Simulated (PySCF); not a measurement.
PySCF 2.14.0, PBE0/gth-dzvp, GTH-PBE pseudopotentials, periodic, gdf: cubic BN, 2 atoms. Basis and mesh were picked for this test and aren't claimed converged.

```python
import time
import numpy
from pyscf import lib
from pyscf.pbc import gto, scf, dft, df
lib.logger.TIMER_LEVEL = 4
t0 = time.perf_counter()

cell = gto.M(
    atom='''
B      0.00000000     0.00000000     0.00000000
N      0.90375000     0.90375000     0.90375000
''',
    a='''
    0.00000000     1.80750000     1.80750000
    1.80750000     0.00000000     1.80750000
    1.80750000     1.80750000     0.00000000
''',
    basis='gth-dzvp',
    pseudo='gth-pbe',
    max_memory=64000,
    verbose=4,
)
kpts = cell.make_kpts([2, 2, 2])
mf = dft.KRKS(cell, kpts=kpts, xc='pbe0')
mf = mf.density_fit()
mf.chkfile = None
mf.kernel()
print('SCF converged:', mf.converged)
print('E(SCF) = %.10f' % mf.e_tot)
print('basis functions:', cell.nao_nr())
print('integrals held in memory:', getattr(mf, '_eri', None) is not None)
t1 = time.perf_counter()
print('wall of the SCF part: %.3f s' % (t1 - t0))
print('run ended')
```

The program reports basis functions: 26, grid points: 26279, k-points: 8.

Hardware: Arm Neoverse V2, 96 cores on 1 socket, no SMT, 1 L3 cache group.

Wall times, medians of two to five repeats, each run alone on the node (launch to exit). Unless noted, each process is bound to its own block of adjacent cores. Build: PyPI wheel: OpenMP (GNU), a bundled serial OpenBLAS 0.3.3 under its C layer, NumPy's threaded OpenBLAS held to generic ARMv8 kernels, libcint, Libxc. Other compilers and libraries give other times. Scratch files lie in a memory file system.

Started as
```bash
OMP_NUM_THREADS=32 OPENBLAS_NUM_THREADS=1 python -u run.py
```
(32 threads, 1 BLAS thread, two_electron_scheme = gdf) it takes 18 s and 7 Fock builds (products with the orbital Hessian counted alike).

Question: How long does it take after this change: two_electron_scheme = rsdf?

Answer: About 44 s (2 runs within 1 %): 2.4× as long. The largest move is in one-off fitting integrals (inside the first J/K call): 14 s to 40 s. What the program resolved moves too: FFT mesh from [7 7 7] to [9 9 9]. Change in the result: energy under 0.001 meV/atom.
